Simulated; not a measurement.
```yaml
crystal:
  lattice:
    - [5.46975, -0.00094, 0.05248]
    - [8.20278, 13.66706, 0.51624]
    - [0.07472, 1.71389, 28.64452]
  atoms:
    - { symbol: Si, position: [0.01543, 0.01411, 0.04117] }
    - { symbol: Si, position: [0.18760, 0.20150, 0.04896] }
    - { symbol: Si, position: [0.37281, 0.44823, 0.04881] }
    - { symbol: Si, position: [0.54253, 0.63801, 0.04129] }
    - { symbol: Si, position: [0.77790, 0.82631, 0.04101] }
    - { symbol: Si, position: [0.23715, 0.08674, 0.99169] }
    - { symbol: Si, position: [0.28374, 0.32063, 0.07334] }
    - { symbol: Si, position: [0.29561, 0.58566, 0.99159] }
    - { symbol: Si, position: [0.71028, 0.72647, 0.99128] }
    - { symbol: Si, position: [0.82294, 0.94532, 0.99128] }
    - { symbol: Si, position: [0.51537, 0.00012, 0.14101] }
    - { symbol: Si, position: [0.69824, 0.20497, 0.14247] }
    - { symbol: Si, position: [0.90526, 0.40761, 0.14261] }
    - { symbol: Si, position: [0.08710, 0.61379, 0.14080] }
    - { symbol: Si, position: [0.30022, 0.80673, 0.14308] }
    - { symbol: Si, position: [0.62632, 0.10411, 0.09364] }
    - { symbol: Si, position: [0.78979, 0.31569, 0.09605] }
    - { symbol: Si, position: [0.95457, 0.52758, 0.09379] }
    - { symbol: Si, position: [0.17879, 0.72365, 0.09287] }
    - { symbol: Si, position: [0.40113, 0.90887, 0.09304] }
    - { symbol: Si, position: [0.02589, 0.98809, 0.23765] }
    - { symbol: Si, position: [0.22387, 0.18689, 0.23822] }
    - { symbol: Si, position: [0.42414, 0.38790, 0.23760] }
    - { symbol: Si, position: [0.61978, 0.58926, 0.23702] }
    - { symbol: Si, position: [0.82001, 0.78846, 0.23942] }
    - { symbol: Si, position: [0.12347, 0.09495, 0.18891] }
    - { symbol: Si, position: [0.31275, 0.29634, 0.19096] }
    - { symbol: Si, position: [0.50000, 0.50027, 0.18883] }
    - { symbol: Si, position: [0.70880, 0.69948, 0.19074] }
    - { symbol: Si, position: [0.91498, 0.89555, 0.19131] }
    - { symbol: Si, position: [0.54462, 0.97136, 0.33501] }
    - { symbol: Si, position: [0.74786, 0.16754, 0.33402] }
    - { symbol: Si, position: [0.94157, 0.37101, 0.33297] }
    - { symbol: Si, position: [0.15086, 0.56711, 0.33208] }
    - { symbol: Si, position: [0.33636, 0.77163, 0.33413] }
    - { symbol: Si, position: [0.63777, 0.07811, 0.28566] }
    - { symbol: Si, position: [0.83369, 0.27812, 0.28596] }
    - { symbol: Si, position: [0.03050, 0.47887, 0.28439] }
    - { symbol: Si, position: [0.23415, 0.67902, 0.28584] }
    - { symbol: Si, position: [0.43140, 0.88049, 0.28713] }
    - { symbol: Si, position: [0.07165, 0.95233, 0.43350] }
    - { symbol: Si, position: [0.24947, 0.15973, 0.43048] }
    - { symbol: Si, position: [0.47365, 0.34476, 0.42944] }
    - { symbol: Si, position: [0.67331, 0.55192, 0.42717] }
    - { symbol: Si, position: [0.85413, 0.74950, 0.42676] }
    - { symbol: Si, position: [0.15724, 0.06157, 0.38384] }
    - { symbol: Si, position: [0.35268, 0.26080, 0.37968] }
    - { symbol: Si, position: [0.55406, 0.45852, 0.38215] }
    - { symbol: Si, position: [0.75840, 0.65899, 0.37788] }
    - { symbol: Si, position: [0.95189, 0.86273, 0.38390] }
    - { symbol: Si, position: [0.82539, 0.81281, 0.54423] }
    - { symbol: Si, position: [0.69406, 0.15537, 0.54054] }
    - { symbol: Si, position: [0.99207, 0.32696, 0.53454] }
    - { symbol: Si, position: [0.80955, 0.64432, 0.55066] }
    - { symbol: Si, position: [0.32028, 0.74002, 0.52538] }
    - { symbol: Si, position: [0.67766, 0.06800, 0.47627] }
    - { symbol: Si, position: [0.86566, 0.24139, 0.48467] }
    - { symbol: Si, position: [0.06510, 0.42448, 0.47375] }
    - { symbol: Si, position: [0.27426, 0.64601, 0.47177] }
    - { symbol: Si, position: [0.49057, 0.83094, 0.48005] }
    - { symbol: Mo, position: [0.69001, 0.40790, 0.61079] }
    - { symbol: Mo, position: [0.09500, 0.50808, 0.61452] }
    - { symbol: Mo, position: [0.88459, 0.71090, 0.61963] }
    - { symbol: Mo, position: [0.49129, 0.61365, 0.61261] }
    - { symbol: Mo, position: [0.67942, 0.90884, 0.61572] }
    - { symbol: Mo, position: [0.26461, 0.81065, 0.61208] }
    - { symbol: Mo, position: [0.06717, 0.01056, 0.61319] }
    - { symbol: Mo, position: [0.87635, 0.20880, 0.61036] }
    - { symbol: Mo, position: [0.47789, 0.10892, 0.61124] }
    - { symbol: Mo, position: [0.28078, 0.30492, 0.60883] }
    - { symbol: Mo, position: [0.10541, 0.24511, 0.68546] }
    - { symbol: Mo, position: [0.50866, 0.34392, 0.68614] }
    - { symbol: Mo, position: [0.30355, 0.54522, 0.68763] }
    - { symbol: Mo, position: [0.90176, 0.44349, 0.68616] }
    - { symbol: Mo, position: [0.10369, 0.74816, 0.68968] }
    - { symbol: Mo, position: [0.69523, 0.64451, 0.68879] }
    - { symbol: Mo, position: [0.49109, 0.84626, 0.68901] }
    - { symbol: Mo, position: [0.29151, 0.04548, 0.68736] }
    - { symbol: Mo, position: [0.89360, 0.94767, 0.68851] }
    - { symbol: Mo, position: [0.69950, 0.14657, 0.68686] }
    - { symbol: Mo, position: [0.51614, 0.07904, 0.76445] }
    - { symbol: Mo, position: [0.91914, 0.17855, 0.76329] }
    - { symbol: Mo, position: [0.71875, 0.37944, 0.76228] }
    - { symbol: Mo, position: [0.31711, 0.27963, 0.76233] }
    - { symbol: Mo, position: [0.51497, 0.58163, 0.76404] }
    - { symbol: Mo, position: [0.11913, 0.48092, 0.76279] }
    - { symbol: Mo, position: [0.91310, 0.68308, 0.76552] }
    - { symbol: Mo, position: [0.71312, 0.88158, 0.76536] }
    - { symbol: Mo, position: [0.31234, 0.78271, 0.76541] }
    - { symbol: Mo, position: [0.11614, 0.98019, 0.76501] }
    - { symbol: Mo, position: [0.93448, 0.91577, 0.84406] }
    - { symbol: Mo, position: [0.33676, 0.01375, 0.84206] }
    - { symbol: Mo, position: [0.13163, 0.21463, 0.83861] }
    - { symbol: Mo, position: [0.73214, 0.11338, 0.83997] }
    - { symbol: Mo, position: [0.93781, 0.41832, 0.83772] }
    - { symbol: Mo, position: [0.53113, 0.31369, 0.83765] }
    - { symbol: Mo, position: [0.33606, 0.51744, 0.83872] }
    - { symbol: Mo, position: [0.12902, 0.71821, 0.84202] }
    - { symbol: Mo, position: [0.73399, 0.61888, 0.84018] }
    - { symbol: Mo, position: [0.53064, 0.81583, 0.84416] }
    - { symbol: Mo, position: [0.36073, 0.75114, 0.91965] }
    - { symbol: Mo, position: [0.74977, 0.85071, 0.91992] }
    - { symbol: Mo, position: [0.53459, 0.05286, 0.91749] }
    - { symbol: Mo, position: [0.14017, 0.95088, 0.91969] }
    - { symbol: Mo, position: [0.33889, 0.25168, 0.91157] }
    - { symbol: Mo, position: [0.95168, 0.14968, 0.91268] }
    - { symbol: Mo, position: [0.74784, 0.35215, 0.90938] }
    - { symbol: Mo, position: [0.54594, 0.55436, 0.91268] }
    - { symbol: Mo, position: [0.15861, 0.45201, 0.91147] }
    - { symbol: Mo, position: [0.96575, 0.64944, 0.91713] }
    - { symbol: Bi, position: [0.34918, 0.48450, 0.52479] }
    - { symbol: Bi, position: [0.35860, 0.01462, 0.53147] }
    - { symbol: Bi, position: [0.63674, 0.25745, 0.98995] }
    - { symbol: Bi, position: [0.89655, 0.41529, 0.98975] }
```

The first 60 atoms are the substrate (Si), the rest the film (Mo).

Method: PBE (plane waves to 420 eV, PAW). No spin–orbit coupling; the runs are not spin-polarised. Its k-point mesh 6×2×1, Fermi–Dirac width 0.05 eV.

Question: Describe the bonding at the interfaces and give the barriers.

Answer: A periodic stack without vacuum, bcc Mo (1 1 0) on silicon (0 0 1), 2 Bi added to 5 surface sites at each interface (film strained to the substrate, started from cuts of the bulks and a machine-learned relaxation; slabs Si60 and Mo50Bi4, which can lie off the formulas): substrate slab Si60, film Mo50Bi4, surface cells [[0, -1], [5, 1]] and [[3, 1], [8, 6]], film strained by +1.2 and +4.6 %, outermost planes Si/Si and Mo/Mo as cut, which need not be the usual terminations and can put a slab off its formula.
- interface area = 74.8 Å²
- period = 28.57 Å
- heights between the nearest atoms of the two slabs at the two interfaces = -0.74 and 0.04 Å
- Mo–Si contacts across the interfaces within 1.22 times the sum of covalent radii = 25, mean 2.70 Å
- Bi–Si contacts across the interfaces within 1.22 times the sum of covalent radii = 13, mean 2.95 Å
- hole barrier (PBE) = 0.31 eV
- electron barrier (PBE) = 0.30 eV
